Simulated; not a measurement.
Adsorption energy and surface dipole of H on the unreconstructed (001) (indexed on the two-atom tetragonal cell) surface of TiAl (top plane Ti), one in a 2x2 cell, started at the site 'bridge Ti-Ti (span 2.8 Å)', worked from the runs' numbers; total energies count from the potentials' own zero.

Level of theory: RPBE, at the PBE geometry (plane waves to 420 eV, PAW).

Model: 21-atom slab, 8.0 Å thick at the start under the adsorbate (thin: gaps and levels are the slab's own), 5x5x1 mesh, Fermi-Dirac 0.1 eV, dipole correction, single point; on the structure that PBE left, where symmetry held H on the bridge (so it may be a saddle, not the most stable site); no spin, no spin-orbit, no U, no dispersion correction.

| quantity | value |
|---|---|
| slab with the adsorbate | -34386.770 eV |
| clean slab, same cell and mesh | -34370.050 eV |
| reference, ½ H2(g) | -16.036 eV |
| area of the cell | 31.93 Å² |
| shift of the top vacuum level on adsorption | -0.048 eV |

**Question.** What is the adsorption energy against this reference?

**Answer.** E(slab + adsorbate) − E(slab) − E(reference) = -0.68 eV, so the adsorbate is more stable on the surface than in the reference, at a coverage of 3.13 a nm².
